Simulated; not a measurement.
Consider CdSe in the zinc blende structure (space group F-43m, No. 216; a = 6.1963 Å). Axes: x, y, z lie along the cube axes.

Computed with PBE (PAW; 420 eV plane waves; without spin-orbit coupling).

Before the change:

Band gap: 0.49 eV

Modification: a free-standing slab of 4 layers (8 atoms, 2 a layer) is cut normal to [110], with 15 Å of vacuum and the in-plane cell held at bulk.

How does this affect the excess energy per area of both faces, gap character and band gap?

The excess energy per area of both faces (slab less bulk energy over the cell's area: twice a surface energy) comes out as 0.52 J/m²; the gap character comes out as direct at Γ; the band gap rises by 0.86 eV to 1.35 eV.

Slab and bulk use different k-meshes, which limits the precision of the excess energy. No phonon test of stability was made. Labels are those of the standard path for the cell's own space group.
